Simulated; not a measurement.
Data:

End structure of a constructed model of the (100) surface of fcc Ni, ferromagnetic, with, its moments started against the host's, a pseudomorphic layer of Fe in the host's stacking (bottom of the slab: a bare face, its two planes held):

```
CELL_PARAMETERS angstrom
      2.48857     0.00000     0.00000
      0.00000     2.48857     0.00000
      0.00000     0.00000    27.00000
ATOMIC_POSITIONS crystal
  Ni 0.50000 0.50000 0.29963
  Ni 0.00000 0.00000 0.36481
  Ni 0.50000 0.50000 0.43028
  Ni 0.00000 0.00000 0.49548
  Ni 0.50000 0.50000 0.56040
  Ni 0.00000 0.00000 0.62675
  Fe 0.50000 0.50000 0.69250
```

Model: 7-atom slab, 10.8 Å thick at the start, 15x15x1 mesh, Fermi-Dirac 0.1 eV, dipole correction, 2 atoms held, the rest relaxed; held to the start's symmetry, so lower structures may exist; spin-polarised, ending with the moments of Fe (2.8 μB) and of the Ni plane next to it against those of the deeper Ni planes, about 0.5 μB a cell net; orders that need a larger cell were not tried, no spin-orbit, no U. In PBE it lies 0.11 eV a 1x1 cell over the lowest computed state of the same composition (the same stacking in another magnetic state).

**Question.** Estimate the work function of the top face that PBE returns for this input.

**Answer.** 4.67 eV
